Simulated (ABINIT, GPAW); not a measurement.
An ABINIT input for a self-consistent single point of LiCoO₂ (R-3m, 4 atoms in the cell) (DFT, LDA (PW92), plane waves, norm-conserving pseudopotentials (PseudoDojo nc-sr-04 LDA standard)):

```
# LiCoO2, PseudoDojo nc-sr-04 LDA standard
pp_dirpath "./"
pseudos "Li.upf, Co.upf, O.upf"
acell 3*1.0 Angstrom
rprim
         1.4056301222    0.8115409294    4.6364870000
        -1.4056301222    0.8115409294    4.6364870000
        -0.0000000000   -1.6230818589    4.6364870000
natom 4
ntypat 3
znucl 3 27 8
typat 1 2 3 3
xred
         0.0000000000    0.0000000000    0.0000000000
         0.5000000000    0.5000000000    0.5000000000
         0.2400100000    0.2400100000    0.2400100000
         0.7599900000    0.7599900000    0.7599900000
ecut 96 Ry
ixc 7
occopt 1
nband 20
kptopt 1
ngkpt 14 14 14
nshiftk 1
shiftk 0 0 0
nstep 100
tolvrs 1.0e-12
diemac 9
prtwf 0
prtden 0
```

Problem. Give the GPAW input for the same structure, mesh, smearing and functional.

Solution. One input that does it (others would too):

```python
from ase import Atoms
from ase.units import GPa
from gpaw import GPAW, PW

atoms = Atoms(['Li', 'Co', 'O', 'O'],
              cell=[[1.405630, 0.811541, 4.636487],
                    [-1.405630, 0.811541, 4.636487],
                    [0.000000, -1.623082, 4.636487]],
              scaled_positions=[[0.000000, 0.000000, 0.000000],
                                [0.500000, 0.500000, 0.500000],
                                [0.240010, 0.240010, 0.240010],
                                [0.759990, 0.759990, 0.759990]],
              pbc=True)

calc = GPAW(mode=PW(900),
            xc='LDA',
            kpts={'size': (14, 14, 14), 'gamma': True},
            occupations={'name': 'fixed-uniform'},
            nbands=-4,
            convergence={'density': 1e-05, 'energy': 1e-05, 'bands': -2},
            symmetry={'symmorphic': False, 'tolerance': 0.0005},
            maxiter=100)

atoms.calc = calc

energy = atoms.get_potential_energy()
print('Energy (eV):', round(energy, 6))
forces = atoms.get_forces()
print('Forces (eV/Ang):')
print(forces.round(5))
stress = atoms.get_stress()
print('Stress (GPa, Voigt):', (stress / GPa).round(4))
```

Basis settings and potentials, where a program has them, do not carry over. This input uses DFT LDA (Perdew-Wang 92), plane waves, GPAW PAW datasets LDA (gpaw-data 1.0.1). LDA parametrisations can differ slightly between programs.

The starting cell comes from a database of computed structures (which also holds hypothetical and non-ambient phases and stackings), without a prior relaxation at this level.
